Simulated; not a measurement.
Base system: PbO₂ in the rutile structure (space group P4_2/mnm, No. 136; a = 4.998 Å, c = 3.411 Å). Axes: x, y, z lie along a, b, c of the conventional cell.

Structures relaxed with Kohn–Sham DFT with the PBEsol functional, run with PAW and 420 eV plane waves, without spin-orbit coupling.

Base:

Simulated powder pattern, Cu Kα1, λ = 1.54056 Å (kinematic, ideal powder, no thermal factors, no anomalous dispersion; the 8 strongest lines at most, above 2 %, up to 2θ = 90°):

| 2θ (°) | I/Imax (%) | hkl |
|---|---|---|
| 25.18 | 100 | (110) |
| 31.73 | 95 | (101) |
| 35.90 | 30 | (200) |
| 48.66 | 73 | (211) |
| 58.33 | 18 | (310) |
| 60.19 | 19 | (112) |
| 61.93 | 21 | (301) |
| 73.71 | 17 | (321) |

After one change:

Simulated powder pattern, Cu Kα1, λ = 1.54056 Å (kinematic, ideal powder, no thermal factors, no anomalous dispersion; the 8 strongest lines at most, above 2 %, up to 2θ = 90°):

```csv
2θ (°),I/Imax (%)
25.97,95
31.40,100
37.05,29
49.34,72
59.00,20
60.32,17
63.28,20
75.66,17
```

### Question
Name the change that was made.
(A) biaxial strain −0.60 %, plane normal [001], relaxed out of plane
(B) biaxial strain −2.40 %, plane normal [001], relaxed out of plane
(C) biaxial strain −3.00 %, plane normal [001], relaxed out of plane
(D) biaxial strain −1.20 %, plane normal [001], relaxed out of plane

### Answer
C, biaxial strain −3.00 %, plane normal [001], relaxed out of plane. Its volume per atom is 13.77 Å³ against 14.20 Å³, and its space group is P4_2/mnm (No. 136).

No phonon test of stability was made. All final runs are without spin polarisation.
